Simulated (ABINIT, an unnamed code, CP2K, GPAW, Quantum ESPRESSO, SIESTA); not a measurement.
**Nb (Im-3m, 1 atom in the cell) computed with different codes at matched settings**

Self-consistent single point.

```yaml
crystal:
  lattice:
    - [-1.65649, 1.65649, 1.65649]
    - [1.65649, -1.65649, 1.65649]
    - [1.65649, 1.65649, -1.65649]
  atoms:
    - { symbol: Nb, position: [0.00000, 0.00000, 0.00000] }
```

All programs got the same cell, k-point mesh and kind of occupations (in the unnamed code's words: kpoints.mp_grid.grid = 9 9 9; scf.occupations.method = fermi_dirac; scf.occupations.width = 0.05 eV); potentials, basis and cutoffs are each program's usual ones.

| code | model | pressure (GPa) | k-points | cutoff |
|---|---|---|---|---|
| GPAW | PBE, GPAW PAW datasets PBE (gpaw-data 1.0.1) | -1.49 | 35 | 550 eV |
| ABINIT | PBE, norm-conserving pseudopotentials (PseudoDojo nc-sr-05 PBE standard) | -0.61 | 35 | 41 Ha |
| unnamed code | PBE, PAW files | -0.74 | 35 | 420 eV |
| SIESTA | GGA PBE, numerical atomic orbitals DZP, PseudoDojo PBE standard norm-conserving potentials (rewritten from UPF to PSML) | -2.31 | 365 | grid 400 Ry |
| CP2K | PBE, GPW, DZVP-MOLOPT-SR-GTH basis, GTH-PBE potentials (GTH_POTENTIALS) | -1.13 | 365 | grid 500 Ry |
| Quantum ESPRESSO | PBE, PseudoDojo standard norm-conserving (PBE) pseudopotentials | -0.57 | 35 | 85 Ry |

The spread over the programs that give each value: pressure within 1.74 GPa.

The starting cell comes from a database of computed structures (which also holds hypothetical and non-ambient phases and stackings), without a prior relaxation at this level. Its lattice was rescaled by a random factor within 2.5 % of one. On the unnamed code's run: Spin polarisation is off.

### Question
Why do the programs differ, and what cannot be compared?

### Answer
Differences of this kind can come from the potentials, where these differ, and from what each basis and cutoff leave unconverged. The zero of total energies and Fermi levels follows the potentials and each program's conventions, so they are not compared here. SIESTA and CP2K use small atom-centred bases, whose incompleteness enters pressures, forces and empty levels differently from a plane-wave cutoff. The unnamed code's pressure is given at a fixed set of plane waves, as the other plane-wave codes print theirs. The programs reduce the same mesh by symmetry to different extents, which changes the work and not the result. In the pressure, SIESTA (by 1.63) lies more than 1 GPa from the median of the plane-wave programs.

Left out of this page: Elk and FLEUR (not drawn, or without a comparable value).

The unnamed code is a quantum-chemistry and plane-wave program.

Keys are those of the unnamed code.
